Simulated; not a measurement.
The parent structure is V2O5 (space group Pmmn, No. 59; a = 3.5372 Å, b = 11.5145 Å, c = 4.3651 Å).

Level of theory: PBEsol, PAW, cutoff 420 eV, no spin-orbit coupling.

One change was made to it. Results:

The band gap drops by 0.11 eV to 1.71 eV (an upper bound: an edge found on the path is not a true extremum); the density grows by 0.09 g/cm³ (3.40 g/cm³ → 3.48 g/cm³); the width of the top valence band grows by 0.12 eV (0.65 eV → 0.77 eV).

Which of these changes matches the shifts?
A. P = 1.5 GPa
B. P = 0.7 GPa
C. P = 5 GPa
D. P = 7.5 GPa
E. P = 0.3 GPa

B, P = 0.7 GPa. For comparison, the band gap in the other runs: P = 0.3 GPa gives 1.77 eV; P = 1.5 GPa gives 1.61 eV; P = 7.5 GPa gives 1.26 eV; P = 5 GPa gives 1.36 eV.

Each relaxation kept the symmetry of its starting cell; stability was not tested. Starting moments died away for the base; a magnetic solution may still exist. No Hubbard U is applied, and the spin state is the run's own (V2O5 without spin polarisation).
